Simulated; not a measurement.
# Effect of Te → Fe on Te

Consider Te (space group P3_121, No. 152; a = 4.624 Å, c = 5.904 Å; made of chains).

It is then changed as follows: Fe takes the place of Te on all its sites, then cell and atoms are relaxed.

Calculations: unnamed code, r2SCAN, PAW, cutoff 500 eV, no spin-orbit coupling, earlier PAW set. Γ-centred 22×22×22 mesh, Fermi–Dirac width 0.05 eV, for the changed cell.

The volume per atom shrinks by 24.29 Å³ (36.44 Å³ → 12.15 Å³) and the density grows by 1.819 g/cm³ (5.82 g/cm³ → 7.63 g/cm³). The space group goes from P3_121 (No. 152) to Fm-3m (No. 225) and the shortest interatomic distance shrinks by 0.247 Å (2.827 Å → 2.580 Å). The band gap changes from 0.54 eV to zero and the magnetic state changes from not spin-polarised to ferromagnetic. The largest site moment goes from zero to 2.93 μB.

The magnetic state is the one reached from the starting moments; the real material's order can differ, and small cells can't hold many antiferromagnetic ones. Spin-orbit coupling, missing from the scalar runs, can matter with Te. Stability against distortions was not tested. No dispersion term is included, though the crystal is made of layers, chains or molecules, so its spacings can come out too wide. This is not the structure that Fe has at room temperature and ambient pressure.
